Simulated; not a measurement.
## SiC (hypothetical NiAs-type model structure, Si on the Ni sites, within 0.1 Å of P6₃/mmc, No. 194, 8 atoms in the cell): properties by level of theory

```
level (code)         volume per atom (Å³/atom)  enthalpy of formation (eV/atom)
-------------------  -------------------------  -------------------------------
PBE                                 …                            0.578
PBEsol                              …                                …
PBE-D3(BJ)                       8.24                            0.433
```

### Question
Fill in the missing entries.

### Answer

- PBE, volume per atom (Å³/atom): 8.48
- PBEsol, volume per atom (Å³/atom): 8.34
- PBEsol, enthalpy of formation (eV/atom): 0.445

The program's density-functional and Hartree–Fock values are scalar-relativistic unless marked +SOC, with PAW data made under PBE.

Computed values are for the static lattice.

A model structure was made by putting elements into a prototype or built by hand; it is no filed structure, need not be a known phase, and can be a saddle point held by its symmetry.
